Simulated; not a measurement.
For WSi₂ (model structure, from the fluorite type, Fm-3m, No. 225), PBE (plane waves, PAW) gives:

* **lattice constant a**: 5.892 Å
* **cohesive energy**: 5.32 eV/atom

Problem. What does r²SCAN (PAW) give for the same quantities?

Solution. 
- lattice constant a: 5.853 Å (decreases by 0.7 %)
- cohesive energy: 5.17 eV/atom (drops by 0.15 eV/atom)

Changes are worked out from the printed values.

Cohesive energies are taken against spin-polarised free atoms. The W atom was set to six unpaired electrons under PBE and to four under r²SCAN, so the change in cohesive energy also holds this change of atomic state.

Unless a cell is named, each level is at its own relaxed cell (PBE 17.04, r²SCAN 16.71 Å³/atom).

Levels without +SOC leave out spin–orbit coupling, which shifts energies and cells of such heavy elements.

The program's density-functional and Hartree–Fock values are scalar-relativistic unless marked +SOC, with PAW data made under PBE.

A model structure was made by putting elements into a prototype or built by hand; it is no filed structure, need not be a known phase, and can be a saddle point held by its symmetry.
